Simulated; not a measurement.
Output of an unnamed-code run (abridged):

```
WARN basis.ecutwfc = 420 eV, the default
Pseudopotentials: kind: paw
Pseudopotential: Pb, paw, valence charge 14
Pseudopotential: F, paw, valence charge 7
Crystal: 5 atoms, lattice volume = 75.411 Å³
Basis set: ecut = 420 eV, 1461 PW (Γ), exchange–correlation on 72×72×72 points (8 copies of the dense FFT grid, shifted against one another)
Bands: 26, of which v1, the nominal top of the filled ones, is band 21 counted from 1 (20 counted from 0)
Symmetry: 16 space group operations
Space group: I4/mmm (ITA 139), of the structure as read, at distance tolerance 4.2e-5 Å
k-points: 30 of 216
PAW frozen core: Pb, regenerated for the run's functional, and the local potential with it
PAW frozen core: F, regenerated for the run's functional, and the local potential with it
Initial density: superposition of atomic densities (chi_scale 0.1, normalization cell, long waves kept (reshape's long-wave potential 0.04 eV rms))
Initial wavefunctions: pseudopotential atomic-orbital guess
Eigensolver: davidson
Functional: x = pbesol(κ = 0.804, μ = 0.12345679012345678), c = pbesol(β = 0.046)
SCF iter   1: F=—  HF=-14957.830956 eV  |F-HF|=—  |Δ(HF+E_count)|=         —  Δρ=8.53e-2  dr2=2.76e0  ethr=3.10e-3  ⟨swp⟩=5.0  Hψ=3118  notcnv=0  defer=82
all-band conjugate gradients solve this SCF's bands
preconditioner: auto → none
SCF iter   2: F=—  HF=-14957.072349 eV  |F-HF|=—  |Δ(HF+E_count)|=   7.59e-1  Δρ=3.86e-2  dr2=7.80e-1  ethr=3.10e-3  ⟨swp⟩=3.0  Hψ=1766  notcnv=0  defer=77
SCF iter   3: F=—  HF=-14956.952443 eV  |F-HF|=—  |Δ(HF+E_count)|=   1.20e-1  Δρ=3.07e-2  dr2=4.10e-1  ethr=1.86e-3  ⟨swp⟩=2.7  Hψ=1676  notcnv=0  defer=78
SCF iter   4: F=—  HF=-14956.871191 eV  |F-HF|=—  |Δ(HF+E_count)|=   8.13e-2  Δρ=9.52e-3  dr2=3.63e-2  ethr=9.75e-4  ⟨swp⟩=2.6  Hψ=1513  notcnv=0  defer=84
SCF iter   5: F=—  HF=-14956.863407 eV  |F-HF|=—  |Δ(HF+E_count)|=   7.78e-3  Δρ=2.16e-3  dr2=1.22e-3  ethr=8.64e-5  ⟨swp⟩=2.0  Hψ=1126  notcnv=0  defer=90
SCF iter   6: F=—  HF=-14956.863473 eV  |F-HF|=—  |Δ(HF+E_count)|=   6.60e-5  Δρ=4.22e-4  dr2=5.62e-5  ethr=2.91e-6  ⟨swp⟩=3.2  Hψ=1439  notcnv=0  defer=90
SCF iter   7: F=—  HF=-14956.863525 eV  |F-HF|=—  |Δ(HF+E_count)|=   5.22e-5  Δρ=6.21e-5  dr2=2.55e-6  ethr=1.34e-7  ⟨swp⟩=2.3  Hψ=1218  notcnv=0  defer=87
SCF iter   8: F=-14956.863526 eV  HF=-14956.863526 eV  |F-HF|=2.49e-8  |Δ(HF+E_count)|=   8.48e-7  Δρ=7.49e-6  dr2=1.76e-8  ethr=2.38e-10  ⟨swp⟩=11.2  Hψ=4970  notcnv=0
SCF 1 converged in 8 iterations: F = -14956.863526 eV  dr2 = 1.76e-8
SCF converged after 8 iterations
Free energy (F): -14956.863526 eV
Harris-Foulkes:  -14956.863526 eV  (|F-HF|=2.49e-8)
Internal energy: -14956.863526 eV  (E = F + TS)
E sigma→0 (E₀):  -14956.863526 eV
Fermi energy:    1.353690 eV
--- Per-component energies (eV) ---
  E_band       = -281.125865
  E_kinetic    = 1077.171857
  E_local      = -3664.769187  (includes V_loc(G=0)·N_el)
  E_nonlocal   = 665.256680
  E_hartree    = 1370.446167
  E_xc         = -497.749820
  E_vxc        = -517.771075  (∫ρ·V_xc dr)
  E_paw        = -11048.820153  (= ΣΔE_a)
  E_vpaw       = -581.907381  (= ΣTr[D̂ρ^β])
  E_aug_tail   = 0.002744  (compensation charges beyond the density's cutoff)
  E_ewald      = -2858.633754
  E_core_change = 0.231941  (= ΣΔE_core)
  E_smearing   = -0.000000  (= −TS)
  E_closure    = 0.000000  (closes the sum)
  Σ components = -14956.863526   (vs F -14956.863526, Δ=0.00e0)
--- Forces (eV/Å), atoms counted from 1 ---
  atom   1  Pb    -0.00000000     0.00000000    -0.00000000
  atom   2  F      0.00000000     0.00000000     0.62361548
  atom   3  F     -0.00000000     0.00000000    -0.62361548
  atom   4  F      0.00000000     0.00000000     0.00000000
  atom   5  F      0.00000000    -0.00000000     0.00000000
  max |Σ_I F_I| component: 1.52e-18 eV/Å
--- Stress (GPa, compression-positive) ---
       -2.035879       0.000000       0.000000
        0.000000      -2.035879      -0.000000
        0.000000      -0.000000      -4.359815
  P = ⅓ Tr σ = -2.8105 GPa (-28.105 kbar)
  The stress holds the Pulay correction. Without it, at fixed plane waves, as pw.x and ABINIT print it: P = -3.2219 GPa
--- Band table (eV; the first three rows and the last of 30) ---
  k-point 0: bands = ["-19.2691", "-19.0112", "-18.8044", "-18.1999", "-12.6191", "-12.6191", "-12.6111", "-11.9766", "-11.9212", "-2.5588", "-2.4460", "-2.4460", "-1.6346", "0.2415", "0.2415", "0.3084", "0.5418", "0.5418", "0.6983", "1.1944", [...]
  k-point 1: bands = ["-19.1712", "-18.9521", "-18.7864", "-18.2231", "-12.6266", "-12.6244", "-12.6221", "-12.2253", "-12.0756", "-4.2821", "-1.8358", "-1.4913", "-0.6634", "-0.0121", "0.0732", "0.3618", "0.6457", "0.7364", "0.8427", "0.8635", [...]
  k-point 2: bands = ["-18.9562", "-18.8247", "-18.7568", "-18.2689", "-12.7857", "-12.6522", "-12.6416", "-12.6286", "-12.2961", "-5.4784", "-1.1675", "-0.5342", "-0.3201", "-0.2407", "0.1743", "0.5266", "0.6318", "0.7105", "1.1118", "1.1358", [...]
  k-point 29: bands = ["-19.1542", "-19.0171", "-18.7312", "-18.3947", "-12.6100", "-12.6082", "-12.6082", "-11.9955", "-11.9211", "-2.9292", "-2.5962", "-2.5962", "-0.8738", "-0.0818", "0.0637", "0.0637", "0.4517", "0.8096", "0.8096", "1.2659", [...]
```

The structure:

```
CELL_PARAMETERS angstrom
     -2.17509     2.17509     3.98494
      2.17509    -2.17509     3.98494
      2.17509     2.17509    -3.98494
ATOMIC_POSITIONS crystal
  Pb 0.00000 0.00000 0.00000
  F  0.74815 0.74815 0.00000
  F  0.25185 0.25185 0.00000
  F  0.50000 0.00000 0.50000
  F  0.00000 0.50000 0.50000
```

**Question.** What input produced this log?

**Answer.** Other spellings and defaults could give the same log, and not every line can be read from it. The input that was run (DFT, PBEsol, plane waves, PAW files made with PBE):

Unnamed-code input:
```yaml
crystal:
  lattice:
    - [-2.175087, 2.175087, 3.984936]
    - [2.175087, -2.175087, 3.984936]
    - [2.175087, 2.175087, -3.984936]
  atoms:
    - { symbol: Pb, position_ang: [0.000000, 0.000000, 0.000000] }
    - { symbol: F, position_ang: [0.000000, -0.000000, 5.962660] }
    - { symbol: F, position_ang: [0.000000, -0.000000, 2.007212] }
    - { symbol: F, position_ang: [0.000000, 2.175087, 0.000000] }
    - { symbol: F, position_ang: [2.175087, 0.000000, 0.000000] }
kpoints:
  mp_grid:
    grid: [6, 6, 6]
hamiltonian:
  xc: pbesol
  pseudopotentials:
    paw: { folder: ./paw }
    kind: paw
scf:
  occupations:
    method: fixed
output:
  forces: true
  eigenvalues: true
  stress: true
```

The starting cell comes from a database of computed structures (which also holds hypothetical and non-ambient phases and stackings), without a prior relaxation at this level. Its lattice was rescaled by a random factor within 2.5 % of one. Spin-orbit coupling is off. The unnamed code's pressure includes its estimate of the finite-basis (Pulay) stress.

The unnamed code is a quantum-chemistry and plane-wave program.
